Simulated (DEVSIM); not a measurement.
Structure: abrupt In0.49Ga0.51P p-n junction, at 300 K.

```csv
layer (left to right),material,thickness (μm),Nd (cm⁻³),Na (cm⁻³),τn (s),τp (s)
1,In0.49Ga0.51P,1.50,-,1.4e17,9.4e-9,9.4e-9
2,In0.49Ga0.51P,3.70,2.8e14,-,9.4e-9,9.4e-9
```

Left contact: ohmic. Right contact: ohmic. Voltage is applied to the left contact. Recombination: SRH at mid-gap, radiative. Mobility is μmin + (μ − μmin)/(1 + (N/Nref)^α).

Constants are typed, rounded textbook-type inputs, not results; the design itself was drawn at random and stands for no fabricated device. Values at 300 K.

```csv
parameter,In0.49Ga0.51P
gap (eV),1.89
affinity (eV),4
permittivity,11.8
Nc (cm⁻³),9e17
Nv (cm⁻³),1.3e19
μn (cm²/Vs),1500
μp (cm²/Vs),80
"μn,min",400
"μp,min",15
"Nref,n",2e16
"Nref,p",1.5e17
αn,0.7
αp,0.8
B (cm³/s),1e-10
```

Simulated with DEVSIM: 1D drift-diffusion, Boltzmann statistics, complete ionisation; no tunnelling, impact ionisation, image-force lowering or self-heating.

Task: Tabulate band edges, carrier densities and field at zero bias.

Result: Energies count from the Fermi level of the right contact; mesh points crowd at the junctions.

| x (μm) | Ec (eV) | Ev (eV) | n (cm⁻³) | p (cm⁻³) | field (V/cm) |
|---|---|---|---|---|---|
| 0.000 | 1.773 | -0.117 | < 1e2 | 1.4e17 | ≈ 0 |
| 0.02375 | 1.773 | -0.117 | < 1e2 | 1.4e17 | ≈ 0 |
| 0.07024 | 1.773 | -0.117 | < 1e2 | 1.4e17 | ≈ 0 |
| 0.1612 | 1.773 | -0.117 | < 1e2 | 1.4e17 | ≈ 0 |
| 0.4365 | 1.773 | -0.117 | < 1e2 | 1.4e17 | ≈ 0 |
| 0.8366 | 1.773 | -0.117 | < 1e2 | 1.4e17 | ≈ 0 |
| 1.173 | 1.773 | -0.117 | < 1e2 | 1.4e17 | ≈ 0 |
| 1.383 | 1.773 | -0.117 | < 1e2 | 1.4e17 | ≈ 0 |
| 1.452 | 1.772 | -0.118 | < 1e2 | 1.4e17 | -420 |
| 1.488 | 1.762 | -0.128 | < 1e2 | 9.2e16 | -9200 |
| 1.507 | 1.730 | -0.160 | < 1e2 | 2.7e16 | -19000 |
| 1.554 | 1.665 | -0.225 | < 1e2 | 2.1e15 | -12000 |
| 1.631 | 1.579 | -0.311 | < 1e2 | 7.8e13 | -11000 |
| 1.784 | 1.420 | -0.470 | < 1e2 | 1.7e11 | -10000 |
| 2.222 | 1.019 | -0.871 | < 1e2 | 30000 | -8200 |
| 2.957 | 0.532 | -1.358 | 1.0e9 | < 1e2 | -5100 |
| 4.021 | 0.232 | -1.658 | 1.1e14 | < 1e2 | -830 |
| 4.618 | 0.211 | -1.679 | 2.6e14 | < 1e2 | -95 |
| 4.984 | 0.209 | -1.681 | 2.8e14 | < 1e2 | -25 |
| 5.103 | 0.209 | -1.681 | 2.8e14 | < 1e2 | -19 |
| 5.163 | 0.209 | -1.681 | 2.8e14 | < 1e2 | -18 |
| 5.200 | 0.209 | -1.681 | 2.8e14 | < 1e2 | -18 |
